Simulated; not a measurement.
# Response to strain in Re

Start from Re in the hcp (Mg type) structure (space group P6_3/mmc, No. 194; a = 2.7764 Å, c = 4.4809 Å; relaxed with 0.1 eV smearing). Axes: x lies along a and z along c of the hexagonal cell.

Strains are applied to the cell and any free atomic positions relax.

Computed with Kohn–Sham DFT with the PBE functional, run with PAW and 420 eV plane waves, spin-orbit coupling left out.

Notes on the quantities. pressure: mean of the normal stresses, compression positive; energy relative to the base: free energy F.

| variant | pressure | energy relative to the base | shortest interatomic distance |
|---|---|---|---|
| base | 0.0 GPa | 0 meV/atom | 2.755 Å |
| uniaxial strain ε_xx = −2.50 % | 9.9 GPa | +19 meV/atom | 2.707 Å |
| uniaxial strain ε_xx = −2.00 % | 7.8 GPa | +12 meV/atom | 2.721 Å |
| uniaxial strain ε_xx = −1.50 % | 5.7 GPa | +6.6 meV/atom | 2.735 Å |
| uniaxial strain ε_xx = −1.00 % | 3.8 GPa | +2.9 meV/atom | 2.749 Å |
| uniaxial strain ε_xx = −0.50 % | 1.8 GPa | +0.7 meV/atom | 2.752 Å |
| uniaxial strain ε_xx = +0.50 % | -1.8 GPa | +0.7 meV/atom | 2.757 Å |
| uniaxial strain ε_xx = +1.00 % | -3.5 GPa | +2.7 meV/atom | 2.759 Å |
| uniaxial strain ε_xx = +2.50 % | -8.3 GPa | +16 meV/atom | 2.766 Å |
| uniaxial strain ε_xx = +3.00 % | -9.8 GPa | +23 meV/atom | 2.768 Å |

Whether these cells are dynamically stable was not tested. All final runs are without spin polarisation.
